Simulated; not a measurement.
The parent structure is HfN in the rock salt structure (space group Fm-3m, No. 225; a = 4.548 Å; relaxed with 0.1 eV smearing). Axes: x, y, z lie along the cube axes.

Level of theory: PBE (PAW; 420 eV plane waves; no spin-orbit coupling).

Strains are applied to the cell and any free atomic positions relax.

One change was made to it. Results:

The pressure (mean of the normal stresses, compression positive) goes from zero to 4.2 GPa; the energy grows by 5.0 meV/atom; the shortest interatomic distance decreases by 0.034 Å to 2.240 Å.

Problem. Which change produced these results?
(A) uniaxial strain ε_zz = +3.00 %
(B) uniaxial strain ε_zz = −1.00 %
(C) uniaxial strain ε_zz = −1.50 %
(D) uniaxial strain ε_zz = −2.00 %
(E) uniaxial strain ε_zz = +2.50 %

Solution. C, uniaxial strain ε_zz = −1.50 %. For comparison, the energy relative to the base in the other runs: uniaxial strain ε_zz = +2.50 % gives +12 meV/atom; uniaxial strain ε_zz = −1.00 % gives +2.2 meV/atom; uniaxial strain ε_zz = −2.00 % gives +9.1 meV/atom; uniaxial strain ε_zz = +3.00 % gives +17 meV/atom.

No phonon test of stability was made. The final runs are not spin-polarised. An odd electron count without spin: HfN.
